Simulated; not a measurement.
LiCl, response to strain

Start from LiCl in the rock salt structure (space group Fm-3m, No. 225; a = 5.1504 Å). Axes: x, y, z lie along the cube axes.

Strains are applied to the cell and any free atomic positions relax; under biaxial strain the out-of-plane vector relaxes too.

The values are results of an electronic-structure code, PBE, PAW, cutoff 420 eV, without spin-orbit coupling, not measurements.

```tsv
biaxial strain, plane normal [111], relaxed out of plane (%)	out-of-plane strain (%)
-2.5	1.17
-2.08	0.97
-1.67	0.79
-1.25	0.59
-0.83	0.39
-0.42	?
0	0.00
```

Q: Fit ε⊥ = −νε + γε² (strains in %) to the rows shown and predict the withheld row.

A: Least squares on the printed values gives ν = 0.48 (the biaxial Poisson response) and γ = -0.003 (largest residual 0.01 %); this predicts 0.20 %, and the run gives 0.21 %, in agreement.

Stability against distortions was not tested.
